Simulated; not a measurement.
Symmetric slabs, relaxed from ideal cuts in 1x1 cells, of elemental solids: work function (eV) by functional, in the program (plane waves, PAW). All structures are PBE's; the other columns are single points with references at the same level. No spin-orbit coupling, Hubbard U or dispersion. The rows are a random draw from the class, without slabs that broke up, higher cuts of a face and adsorbates that left their site.

| system | PBE (eV) | r2SCAN (eV) |
|---|---|---|
| hcp Mg (21-30), ideal cut with outer spacing 0.35 Å | 3.47 | 3.51 |
| bcc Rb (210), ideal cut with outer spacing 1.27 Å | 2.22 | 2.19 |
| bcc Nb (221), ideal cut with outer spacing 0.55 Å | 3.98 | ? |
| fcc La (221), ideal cut with outer spacing 0.88 Å | 2.98 | 2.99 |
| hcp Sc (21-30), ideal cut with outer spacing 0.36 Å | 3.19 | 3.26 |
| fcc Ag (211), ideal cut with outer spacing 0.85 Å | 4.23 | 4.17 |
| hcp Lu (20-21), ideal cut with outer spacing 0.24 Å | 3.32 | 3.40 |
| hcp Sc (21-31), ideal cut with outer spacing 0.18 Å | 3.10 | 3.10 |

**Question.** Fit a straight line y = a·x + b by least squares to the 7 complete rows (x: PBE (eV); y: r2SCAN (eV)).

**Answer.** the means are x̄ = 3.2157 and ȳ = 3.2314; Σ(x − x̄)² = 2.1654 and Σ(x − x̄)(y − ȳ) = 2.1487, so a = 0.992 and b = ȳ − a·x̄ = 0.040. The largest residual is 0.068.

**Question.** What does the line predict for the withheld row, bcc Nb (221), ideal cut with outer spacing 0.55 Å, and what did the calculation give?

**Answer.** the line gives 3.99; the calculation gave 3.99, a miss of 0.00, well within the fitted rows' scatter (residuals up to 0.068), so closer than the line can be trusted to be in general.

The program is an electronic-structure code.
